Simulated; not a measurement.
**SnSe2: isotropic strain +2.00 %**

The reference is SnSe2 in the CdI2 type structure (space group P-3m1, No. 164; a = 3.794 Å, c = 5.744 Å; layered, stacked along the Cartesian z axis).

The change: every lattice vector is stretched by 2.00 %, atoms relaxed at fixed cell.

The values are results of PBEsol-D3(BJ) (PAW, without spin-orbit coupling), not measurements. k-mesh 10×10×6 (Γ-centred); smearing 0.05 eV (Fermi–Dirac).

The volume per atom grows by 1.46 Å³, from 23.86 Å³ to 25.32 Å³ and the shortest interatomic distance grows by 0.0256 Å to 2.729 Å. The energy grows by 13 meV/atom and the pressure (mean of the normal stresses, compression positive) goes from zero to -2.6 GPa. The band gap goes from zero to 0.15 eV and the gap character changes from absent to indirect, K–Γ (79 % along) → k = (0, 0.400, 1/3) in the run's primitive reciprocal basis. The smallest direct gap drops by 0.23 eV to 0.45 eV and the largest internal atomic displacement comes out as 0.049 Å.

Cost of the whole job for the changed cell (relaxation, final SCF and bands): about 60 core-seconds (a rough figure).

Stability against distortions was not tested. All final runs are without spin polarisation. Gaps under 0.05 eV, about the width of the smearing, are given as zero. A zero or small gap of SnSe2 can be the functional's error rather than a property of the material.
